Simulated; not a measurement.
Consider MgS in the rock salt structure (space group Fm-3m, No. 225; a = 5.182 Å).

The other end (x = 1) is MgO in the rock salt structure (space group Fm-3m, No. 225): 9.36 Å³/atom, gap 4.62 eV.

Level of theory: Kohn–Sham DFT with the PBEsol functional, run with PAW and 420 eV plane waves, spin-orbit coupling left out.

Before the change:

The shortest interatomic distance comes out as 4.896 bohr and the electron mass is 0.53 mₑ along k, 0.29 mₑ across (at X).

Modification: O replaces 25.0 % of the S, ordered in a cell of 8 atoms (starting symmetry I4/mmm) and fully relaxed.

Starting cell:

```xyz
8
Lattice="0.0000 -4.9742 0.0000 0.0000 0.0000 -4.9742 4.9742 2.4871 2.4871" Properties=species:S:1:pos:R:3 pbc="T T T"
S      0.0000     0.0000     0.0000
S      0.0000    -2.4871    -2.4871
O      2.4871    -2.4871     0.0000
S      2.4871     0.0000    -2.4871
Mg     2.4871    -2.4871    -2.4871
Mg     2.4871     0.0000     0.0000
Mg     0.0000    -2.4871     0.0000
Mg     0.0000    -4.9742    -2.4871
```

What does the calculation give for the shortest interatomic distance after the change?

The shortest interatomic distance falls by 1.0227 bohr (4.896 bohr → 3.874 bohr).

How does this affect the gap character?

The gap character (in this cell's own zone, which can be folded) comes out as indirect: the valence-band top lies away from Γ on the k-mesh used, and the conduction-band bottom is at Γ.

What does the calculation give for the mixing energy after the change?

The mixing energy is +151 meV/atom.

How does this affect the electron mass?

The electron mass goes from 0.53 mₑ along k, 0.29 mₑ across (at X) to 0.28 mₑ along c, 0.30 mₑ across (at Γ).

Predict the new deviation of the volume from the linear.

The deviation of the volume from the linear (Vegard-type) interpolation is +1.4 %.

These are small ordered cells, not random alloys; other orderings at the same x differ. Effective masses come from finite differences of ±0.01 Å⁻¹. Along k means along the line from Γ to the band edge. No phonon test of stability was made. Labels are those of the standard path for the cell's own space group.
